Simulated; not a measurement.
## Mo: alloy series

Consider Mo in the bcc (W type) structure (space group Im-3m, No. 229; a = 3.161 Å).

The other end (x = 1) is W in the bcc (W type) structure (space group Im-3m, No. 229): 16.13 Å³/atom, gap zero.

W replaces a fraction x of Mo; each row is one arrangement (x, atoms in the cell, starting space group or random), fully relaxed.

Method: PBE, PAW, cutoff 420 eV, no SOC, earlier PAW set.

Notes on the quantities. mixing energy: to 0.01 eV only: unlike meshes or grids.

```csv
case,mixing energy,shortest interatomic distance
base,–,2.737 Å
"x(W) = 0.25, 4 atoms, Cmmm",0.00 eV/atom,2.735 Å
"x(W) = 0.25, 4 atoms, Immm",0.00 eV/atom,2.741 Å
"x(W) = 0.25, 4 atoms, R-3m",0.00 eV/atom,___
"x(W) = 0.333, 3 atoms, P-3m1",0.00 eV/atom,2.741 Å
"x(W) = 0.5, 2 atoms, Pm-3m",-0.01 eV/atom,___
"x(W) = 0.5, 4 atoms, Fd-3m",0.00 eV/atom,___
"x(W) = 0.75, 4 atoms, Cmmm",0.00 eV/atom,___
```

**Question.** Some entries are withheld; estimate them.

**Answer.** 
- x(W) = 0.25, 4 atoms, R-3m, shortest interatomic distance: 2.742 Å
- x(W) = 0.5, 2 atoms, Pm-3m, shortest interatomic distance: 2.747 Å
- x(W) = 0.5, 4 atoms, Fd-3m, shortest interatomic distance: 2.748 Å
- x(W) = 0.75, 4 atoms, Cmmm, shortest interatomic distance: 2.746 Å

Each cell is one ordered arrangement of few atoms, which overstates ordering effects compared with a random alloy. Whether these cells are dynamically stable was not tested. All final runs are without spin polarisation.
